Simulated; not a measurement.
NbAs (space group I4_1md, No. 109)

```xyz
4
Lattice="-1.7368 1.7368 5.8744 1.7368 -1.7368 5.8744 1.7368 1.7368 -5.8744" Properties=species:S:1:pos:R:3 pbc="T T T"
Nb     0.0000     0.0000    11.7357
Nb     0.0000     1.7368     2.9241
As     0.0000     0.0000     4.9005
As     1.7368     0.0000     1.9633
```

All numbers come from Kohn–Sham DFT with the PBE functional, run with PAW and 420 eV plane waves, scalar-relativistic without spin-orbit coupling. Γ-centred 19×19×19 mesh, Fermi–Dirac width 0.05 eV.

The volume per atom is 17.72 Å³ and the density is 7.86 g/cm³. The band gap is zero and the total energy is -4704.902 eV/atom (σ→0; compares only within this code and set-up).

No phonon test of stability was made. All final runs are without spin polarisation. The zero gap is a property of the material: NbAs is a Weyl semimetal, though its Weyl points appear only with spin-orbit coupling, which is left out here.
